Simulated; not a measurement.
## Hypothetical CdI2 type SiO2, pressure series

Take SiO$_{2}$ in the CdI2 type structure (space group P-3m1, No. 164; a = 2.670 Å, c = 4.509 Å; a hypothetical phase, not in the database extracts checked; layered, stacked along the Cartesian z axis) as the base.

Cell and atoms are relaxed at each pressure.

Levels (PAW, earlier PAW set): PBEsol-D3(BJ) (420 eV, no SOC); r2SCAN (500 eV, spin-orbit coupling left out); HSE06 (420 eV, spin-orbit coupling left out); PBEsol+SOC (420 eV, noncollinear with spin-orbit coupling); HSE06+SOC (420 eV, with spin-orbit coupling).

Band gaps by level, all at the geometries relaxed with PBEsol-D3(BJ):

```json
[
 {"case": "base", "PBEsol-D3(BJ)": "6.28 eV", "r2SCAN": "–", "HSE06": "8.36 eV", "PBEsol+SOC": "6.28 eV", "HSE06+SOC": "8.36 eV"},
 {"case": "pressure −1 GPa", "PBEsol-D3(BJ)": "6.29 eV", "r2SCAN": "7.22 eV", "HSE06": "8.35 eV", "PBEsol+SOC": "6.29 eV", "HSE06+SOC": "8.35 eV"},
 {"case": "pressure 3 GPa", "PBEsol-D3(BJ)": "6.30 eV", "r2SCAN": "7.25 eV", "HSE06": "8.39 eV", "PBEsol+SOC": "6.30 eV", "HSE06+SOC": "8.39 eV"},
 {"case": "pressure 7 GPa", "PBEsol-D3(BJ)": "6.35 eV", "r2SCAN": "7.32 eV", "HSE06": "8.47 eV", "PBEsol+SOC": "6.35 eV", "HSE06+SOC": "8.47 eV"},
 {"case": "pressure 15 GPa", "PBEsol-D3(BJ)": "6.50 eV", "r2SCAN": "7.48 eV", "HSE06": "8.64 eV", "PBEsol+SOC": "6.50 eV", "HSE06+SOC": "8.64 eV"},
 {"case": "pressure 30 GPa", "PBEsol-D3(BJ)": "6.79 eV", "r2SCAN": "7.79 eV", "HSE06": "8.95 eV", "PBEsol+SOC": "6.79 eV", "HSE06+SOC": "8.95 eV"},
 {"case": "pressure 75 GPa", "PBEsol-D3(BJ)": "7.07 eV", "r2SCAN": "8.23 eV", "HSE06": "9.22 eV", "PBEsol+SOC": "7.07 eV", "HSE06+SOC": "9.22 eV"},
 {"case": "pressure 100 GPa", "PBEsol-D3(BJ)": "6.93 eV", "r2SCAN": "8.09 eV", "HSE06": "9.08 eV", "PBEsol+SOC": "6.93 eV", "HSE06+SOC": "9.08 eV"}
]
```

Single points use the geometry relaxed with PBEsol-D3(BJ). HSE06 gaps are upper bounds (no full band path). From pressure 75 GPa on, the axis ratios lie over 15 % from the base's, so the cell there is far from its starting form. The spin-orbit shifts are approximate. Load acts through the strain it causes; cell and atoms are relaxed under it. No phonon test of stability was made. Competing high-pressure phases were not computed.
